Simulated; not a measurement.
Take AlSb in the zinc blende structure (space group F-43m, No. 216; a = 6.157 Å) as the base.

Levels (PAW, earlier PAW set): PBEsol (420 eV, no spin-orbit coupling); r2SCAN (500 eV, no spin-orbit coupling); HSE06 (420 eV, no spin-orbit coupling); PBEsol+SOC (420 eV, spin-orbit coupling included); HSE06+SOC (420 eV, with spin-orbit coupling).

At the geometry relaxed with PBEsol, these levels gave the following band gaps, in shuffled order: (a) 0.93 eV, (b) 1.49 eV, (c) 1.14 eV, (d) 1.54 eV, (e) 1.77 eV.

### Question
Match each gap to its level.

### Answer
(a) PBEsol+SOC; (b) r2SCAN; (c) PBEsol; (d) HSE06+SOC; (e) HSE06.

Single points use the geometry relaxed with PBEsol. HSE06 was sampled on its mesh, a few special points and the semilocal edge points, so its gap is an upper bound. Differences between runs with and without spin-orbit coupling are approximate. Spin-orbit coupling, missing from the scalar runs, can matter with Sb. No phonon test of stability was made.
